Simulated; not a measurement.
**HfO2 (Pbca, No. 61, 24 atoms in the cell; start mp-1858; the orthorhombic high-pressure phase, not the monoclinic ground state)**

All values below come from r²SCAN (PAW).

Numerical settings: plane-wave cutoff 560 eV, 8×4×8 k mesh (along the axes of the cell as run), Fermi–Dirac smearing 0.01 eV, scalar-relativistic PAW data made under PBE.

Cell (relaxed with PBEsol):

```yaml
crystal:
  lattice:
    - [5.04635, 0.00000, 0.00000]
    - [0.00000, 9.98258, 0.00000]
    - [0.00000, 0.00000, 5.21847]
  atoms:
    - { symbol: Hf, position: [0.75423, 0.11529, 0.46429] }
    - { symbol: Hf, position: [0.24577, 0.88471, 0.53571] }
    - { symbol: Hf, position: [0.74577, 0.88471, 0.96429] }
    - { symbol: Hf, position: [0.25423, 0.11529, 0.03571] }
    - { symbol: Hf, position: [0.25423, 0.38471, 0.53571] }
    - { symbol: Hf, position: [0.74577, 0.61529, 0.46429] }
    - { symbol: Hf, position: [0.24577, 0.61529, 0.03571] }
    - { symbol: Hf, position: [0.75423, 0.38471, 0.96429] }
    - { symbol: O, position: [0.99747, 0.47678, 0.26158] }
    - { symbol: O, position: [0.00253, 0.52322, 0.73842] }
    - { symbol: O, position: [0.50253, 0.52322, 0.76158] }
    - { symbol: O, position: [0.49747, 0.47678, 0.23842] }
    - { symbol: O, position: [0.49747, 0.02322, 0.73842] }
    - { symbol: O, position: [0.50253, 0.97678, 0.26158] }
    - { symbol: O, position: [0.00253, 0.97678, 0.23842] }
    - { symbol: O, position: [0.99747, 0.02322, 0.76158] }
    - { symbol: O, position: [0.62776, 0.29034, 0.62494] }
    - { symbol: O, position: [0.37224, 0.70966, 0.37506] }
    - { symbol: O, position: [0.87224, 0.70966, 0.12494] }
    - { symbol: O, position: [0.12776, 0.29034, 0.87506] }
    - { symbol: O, position: [0.12776, 0.20966, 0.37506] }
    - { symbol: O, position: [0.87224, 0.79034, 0.62494] }
    - { symbol: O, position: [0.37224, 0.79034, 0.87506] }
    - { symbol: O, position: [0.62776, 0.20966, 0.12494] }
```

- band gap: 4.86 eV
- smallest direct gap on the k points sampled: 5.02 eV
- direct gap at Γ: 5.11 eV

Note: cell and atoms aren't relaxed at this level (largest force component 0.05 eV/Å, pressure 2.2 GPa).

Spin–orbit coupling is not included.

Static lattice: no zero-point or thermal effects.

A start named mp-… is a Materials Project structure, which need not be a measured phase.

The program is a first-principles code.
